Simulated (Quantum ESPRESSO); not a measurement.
Convergence series on SrMg14Ni (Amm2, 16 atoms in the cell)

```xyz
16
Lattice="10.6174 0.0000 0.0000 0.0000 3.1832 5.9010 0.0000 -3.1832 5.9010" Properties=species:S:1:pos:R:3 pbc="T T T"
Sr     5.3087     0.0000     8.1234
Mg     0.0000     0.0000     2.0223
Mg     0.0000     0.0000     7.8531
Mg     5.3087    -1.6831     5.2321
Mg     5.3087     1.6831     5.2321
Mg     0.0000    -1.5625     4.9411
Mg     0.0000     1.5625     4.9411
Mg     2.6057    -1.6301     6.8135
Mg     8.0117     1.6301     6.8135
Mg     8.0117    -1.6301     6.8135
Mg     2.6057     1.6301     6.8135
Mg     3.0803     0.0000     3.6934
Mg     7.5371     0.0000     3.6934
Mg     2.4471     0.0000     9.8525
Mg     8.1703     0.0000     9.8525
Ni     5.3087     0.0000     1.7243
```

Level of theory: LDA (PZ), GBRV 1.5 ultrasoft (LDA) pseudopotentials (plane waves; Quantum ESPRESSO).

The starting cell comes from a database of computed structures (which also holds hypothetical and non-ambient phases and stackings), without a prior relaxation at this level. Its lattice was rescaled by a random factor within 2.5 % of one. Spin polarisation is off. In the base run, with a pressure of about -4 GPa the cell is away from its equilibrium volume at this level.

Held fixed: occupations = smearing; smearing = marzari-vanderbilt; degauss = 0.0036749 Ry; potentials = {Sr: sr_lda_v1.uspp.F.UPF, Mg: mg_lda_v1.4.uspp.F.UPF, Ni: ni_lda_v1.4.uspp.F.UPF}; K_POINTS = automatic 2 3 3 0 0 0; conv_thr = 1e-09 Ry. Moved along with it: ecutrho.

ΔF is the free energy per atom less that of the last row (57 Ry).

| ecutwfc | ΔF (meV/atom) | pressure (GPa) | largest force (eV/Å) | plane waves | iterations |
|---|---|---|---|---|---|
| 20 Ry | 8532.1 | -242.86 | 0.368 | 4088 | 18 |
| 25 Ry | 1597.9 | -63.63 | 0.265 | 5702 | 16 |
| 30 Ry | 253.0 | -16.84 | 0.234 | 7496 | 18 |
| 35 Ry | 31.4 | -6.03 | 0.235 | 9440 | 18 |
| 40 Ry | 5.7 | -4.23 | 0.235 | 11528 | 18 |
| 45 Ry | 2.8 | -4.11 | 0.235 | 13748 | 18 |
| 50 Ry | 0.97 | -4.09 | 0.235 | 16117 | 18 |
| 57 Ry | 0.00 | -4.04 | 0.235 | 19601 | 18 |

Largest force within 0.02 eV/Å of the last row: from ecutwfc = 30 Ry on; the one before it is off by 0.030 eV/Å. The value it settles on is 0.235 eV/Å at this level of theory and with the other settings as held.

Pressure within 0.1 GPa of the last row: from ecutwfc = 45 Ry on; the one before it is off by 0.19 GPa. The value it settles on is -4.04 GPa at this level of theory and with the other settings as held.
